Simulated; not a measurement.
## MgTe, pressure series

Take MgTe in the wurtzite structure (space group P6_3mc, No. 186) as the base.

```cif
data_Mg2Te2
_chemical_formula_sum 'Mg2 Te2'
_space_group_name_H-M_alt 'P 1'
_space_group_IT_number 1
_cell_length_a 4.60846
_cell_length_b 4.60846
_cell_length_c 7.50071
_cell_angle_alpha 90.000
_cell_angle_beta 90.000
_cell_angle_gamma 120.000
loop_
_space_group_symop_operation_xyz
  'x, y, z'
loop_
_atom_site_label
_atom_site_type_symbol
_atom_site_fract_x
_atom_site_fract_y
_atom_site_fract_z
_atom_site_occupancy
Mg1 Mg 0.66667 0.33333 0.00081 1
Mg2 Mg 0.33333 0.66667 0.50081 1
Te1 Te 0.66667 0.33333 0.62439 1
Te2 Te 0.33333 0.66667 0.12439 1
```

Cell and atoms are relaxed at each pressure.

Levels (PAW): PBE (420 eV, no SOC); HSE06 (420 eV, no spin-orbit coupling); PBE+SOC (420 eV, spin-orbit coupling included).

Band gaps by level, all at the geometries relaxed with PBE:

```
case             PBE    HSE06  PBE+SOC
-----------  -------  -------  -------
base         2.37 eV  3.22 eV  2.11 eV
P = −2 GPa   2.08 eV  2.90 eV  1.82 eV
P = −1 GPa   2.23 eV  3.07 eV  1.97 eV
P = 0.7 GPa  2.46 eV  3.31 eV  2.20 eV
P = 1.5 GPa  2.55 eV  3.42 eV  2.29 eV
P = 3 GPa    2.72 eV  3.59 eV  2.45 eV
P = 5 GPa    2.91 eV  3.80 eV  2.64 eV
P = 7.5 GPa  3.09 eV  3.87 eV  2.82 eV
```

Higher levels are single points at the geometry relaxed with the first level. HSE06 gaps are upper bounds (no full band path). Differences between runs with and without spin-orbit coupling are approximate. With Te present, leaving out spin-orbit coupling can shift gaps and masses markedly. Relaxations keep the symmetry of their start, so a distortion to a lower symmetry or another phase is not found.
